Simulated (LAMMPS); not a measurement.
Simulation of a free wire of Si (diamond structure), 30 Å across, axis along [110] of the conventional cell, 1048 atoms, heated at 2.5e+12 K/s.

Model: classical MD, pair style tersoff, file SiC_1994.tersoff (LAMMPS).

The melting temperature on heating comes out as about 2660 K (steps of 51 K; heating this fast can overshoot the model's equilibrium melting point) and the largest step of potential energy beyond the harmonic rise is 0.13 eV/atom. The first temperature step at which 5 % of the atoms have moved over 2 Å is 2480 K. At 0 K, before heating, the wire's energy is 0.274 eV/atom above that of the bulk crystal. The cost is around 40 core-minutes (rough).

Potential: file SiC_1994.tersoff of the LAMMPS distribution; its header cites Tersoff, Phys Rev B, 49, 16349 (1994).
